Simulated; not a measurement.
Consider this model of amorphous Ga$_{24}$O$_{37}$Zn.

```yaml
crystal:
  lattice:
    - [8.90119, -0.12031, -0.14924]
    - [-0.12031, 9.23622, 0.12078]
    - [-0.14924, 0.12078, 9.28235]
  atoms:
    - { symbol: Ga, position: [0.41769, 0.32003, 0.87788] }
    - { symbol: Ga, position: [0.41255, 0.77760, 0.47778] }
    - { symbol: Ga, position: [0.57256, 0.71563, 0.16218] }
    - { symbol: Ga, position: [0.59763, 0.37030, 0.16081] }
    - { symbol: Ga, position: [0.09847, 0.21236, 0.58464] }
    - { symbol: Ga, position: [0.99093, 0.39601, 0.29764] }
    - { symbol: Ga, position: [0.09550, 0.40973, 0.84248] }
    - { symbol: Ga, position: [0.27222, 0.54765, 0.23461] }
    - { symbol: Ga, position: [0.72374, 0.64087, 0.56985] }
    - { symbol: Ga, position: [0.88202, 0.69977, 0.27883] }
    - { symbol: Ga, position: [0.17407, 0.18961, 0.10645] }
    - { symbol: Ga, position: [0.53274, 0.03683, 0.29377] }
    - { symbol: Ga, position: [0.42795, 0.67903, 0.80925] }
    - { symbol: Ga, position: [0.84601, 0.67983, 0.91552] }
    - { symbol: Ga, position: [0.33615, 0.41931, 0.56339] }
    - { symbol: Ga, position: [0.74223, 0.26765, 0.42490] }
    - { symbol: Ga, position: [0.74131, 0.97521, 0.58636] }
    - { symbol: Ga, position: [0.93059, 0.06644, 0.86113] }
    - { symbol: Ga, position: [0.57718, 0.98417, 0.92467] }
    - { symbol: Ga, position: [0.84952, 0.02706, 0.19874] }
    - { symbol: Ga, position: [0.19502, 0.88099, 0.26107] }
    - { symbol: Ga, position: [0.47241, 0.13894, 0.62775] }
    - { symbol: Ga, position: [0.14956, 0.73788, 0.94332] }
    - { symbol: Ga, position: [0.73794, 0.36791, 0.73146] }
    - { symbol: O, position: [0.16955, 0.36708, 0.20134] }
    - { symbol: O, position: [0.75251, 0.04989, 0.37337] }
    - { symbol: O, position: [0.52150, 0.69195, 0.62976] }
    - { symbol: O, position: [0.85809, 0.80744, 0.59143] }
    - { symbol: O, position: [0.04041, 0.58430, 0.32740] }
    - { symbol: O, position: [0.21929, 0.85038, 0.46028] }
    - { symbol: O, position: [0.76459, 0.44406, 0.54019] }
    - { symbol: O, position: [0.33245, 0.51008, 0.87034] }
    - { symbol: O, position: [0.97344, 0.12118, 0.06389] }
    - { symbol: O, position: [0.03544, 0.05036, 0.68645] }
    - { symbol: O, position: [0.69922, 0.69135, 0.36529] }
    - { symbol: O, position: [0.79281, 0.36396, 0.23952] }
    - { symbol: O, position: [0.45954, 0.83754, 0.28224] }
    - { symbol: O, position: [0.24532, 0.78152, 0.77422] }
    - { symbol: O, position: [0.97177, 0.24078, 0.42616] }
    - { symbol: O, position: [0.73830, 0.57362, 0.78153] }
    - { symbol: O, position: [0.22579, 0.72487, 0.13306] }
    - { symbol: O, position: [0.49688, 0.35686, 0.68754] }
    - { symbol: O, position: [0.65168, 0.00844, 0.11526] }
    - { symbol: O, position: [0.52118, 0.97014, 0.52393] }
    - { symbol: O, position: [0.02631, 0.56665, 0.93659] }
    - { symbol: O, position: [0.97613, 0.84908, 0.91799] }
    - { symbol: O, position: [0.77018, 0.67690, 0.10018] }
    - { symbol: O, position: [0.59879, 0.31213, 0.97581] }
    - { symbol: O, position: [0.21647, 0.25676, 0.92288] }
    - { symbol: O, position: [0.69321, 0.18036, 0.61008] }
    - { symbol: O, position: [0.98023, 0.88063, 0.25423] }
    - { symbol: O, position: [0.28933, 0.05208, 0.19586] }
    - { symbol: O, position: [0.47314, 0.53226, 0.16410] }
    - { symbol: O, position: [0.74203, 0.98140, 0.80616] }
    - { symbol: O, position: [0.14157, 0.40618, 0.64600] }
    - { symbol: O, position: [0.51806, 0.78730, 0.95956] }
    - { symbol: O, position: [0.30132, 0.21363, 0.52439] }
    - { symbol: O, position: [0.43980, 0.09727, 0.82309] }
    - { symbol: O, position: [0.53895, 0.24171, 0.31557] }
    - { symbol: O, position: [0.91324, 0.28503, 0.81562] }
    - { symbol: O, position: [0.34500, 0.56589, 0.42728] }
    - { symbol: Zn, position: [0.08492, 0.85000, 0.62657] }
```

Methods: PBE, scalar-relativistic without spin-orbit coupling; r2SCAN, scalar-relativistic without spin-orbit coupling; HSE06, scalar-relativistic without spin-orbit coupling. Neutral PBE cell, which sets geometry, pressure and energy: sampling: a 2×2×2 Γ-centred mesh; Fermi-Dirac width 0.02 eV; no spin polarisation. Exact exchange is cut at the faces of this 9 Å cell, which leaves hybrid gaps a finite-size error.

It comes from a melt-quench run on a machine-learned potential (CHGNet), relaxed afterwards by DFT. O atoms were pushed apart during the dynamics, to hinder bonds among them. The hot cell started wider than the set density and was brought back towards it in steps. It is the lowest in DFT energy of 2 quenches. It is a model cell: composition and starting density were chosen by hand, and all elements were melted together. No dispersion term was used. Cooling ran many orders faster than in experiment, which tends to leave more defects and strain. A cell of this size samples the disorder only roughly. Volume and shape were free in the relaxation.

### Question
Give the pressure, the energy against reference phases and the spacing of the highest filled and lowest empty levels.

### Answer

The pressure on a 2×2×2 Γ-centred mesh is 0.15 GPa, the largest force and stress component on that mesh (the relaxation ran on the zone centre alone) is 0.06 eV/Å and 0.2 GPa and the energy relative to beta Ga2O3 + spinel ZnGa2O4 (lowest mix at this level among the phases computed, not always the ambient ones) comes out as 0.136 eV/atom. The level gap on a 2×2×2 Γ-centred mesh (PBE) comes out as 1.62 eV, the level gap at the zone centre (PBE) is 1.60 eV and the level gap at the zone centre (r2SCAN) is 2.15 eV. The level gap at the zone centre (HSE06) is 3.33 eV and the distance between the nearest levels spread over more than a fifth of the atoms or a third of the atoms of their main element (six at least) (PBE, zone centre) comes out as 1.88 eV.

### Question
At PBE and the zone centre, how localised are the states just below and above the Fermi level (participation number: the atoms over which a state spreads)?

### Answer
The highest filled state is spread over 4.8 atoms' worth, largest on O35, with weights by element (charge in smoothed Voronoi cells) O 0.95, Ga 0.04, Zn 0.01. The lowest empty state is spread over 57.7 atoms' worth, largest on Ga18, with weights by element (charge in smoothed Voronoi cells) O 0.52, Ga 0.46, Zn 0.03.

At PBE the levels at the filled edge of the gap are localised (band-tail or defect states), and the nearest spread-out levels lie 1.9 eV apart at the zone centre.

Cut-offs for bonds: Ga-Ga 2.68 Å, Ga-O 2.48 Å, Ga-Zn 2.68 Å, O-O 1.58 Å, O-Zn 2.26 Å, Zn-Zn 2.68 Å. Two cations that share two anions don't count as bonded, nor two that share one unless they lie closer than Ga-Ga 2.61 Å, Ga-Zn 2.61 Å, Zn-Zn 2.61 Å.

Added carriers, by PBE, scalar-relativistic without spin-orbit coupling run with an electronic-structure code on the zone centre alone. Charged cells keep the cell fixed and stand in a uniform background, with no image correction, at a width of 0.01 eV; where the count is odd the moment is locked at 1 μB, unless the neutral cell bore moments. Each starts from the undistorted neutral geometry alone. PBE's self-interaction favours spread-out carriers, so it can miss traps that a hybrid finds.

### Question
What happens at PBE when the cell takes an extra electron and the atoms relax?

### Answer
Relaxation lowers the charged cell by 0.01 eV. The largest moves are O52 0.02 Å, O48 0.02 Å, Ga24 0.02 Å, Ga12 0.01 Å. The level that holds the added charge spreads over 57.7 atoms' worth, most on Ga18 (weight 0.03): a carrier spread over the cell. No bond crosses its cut-off with a change of over 0.15 Å (metal-metal contacts aside). Made neutral again at that geometry, the cell lies +0.01 eV from the neutral start.

### Question
What happens at PBE when the cell takes a hole and the atoms relax?

### Answer
Relaxation lowers the charged cell by 0.42 eV. The largest moves are O35 0.53 Å, Ga3 0.33 Å, Ga9 0.25 Å, O37 0.20 Å. The level that was emptied spreads over 2.8 atoms' worth, most on O35 (weight 0.44): a localised (trapped) carrier, which neighbours of that atom can share. Bonds broken: Ga3-O35, Ga21-O37. Bonds formed: Ga24-O48. Made neutral again at that geometry, the cell lies +1.08 eV from the neutral start (a closed shell was imposed there, with levels 0.07 eV apart, so this is an upper bound).
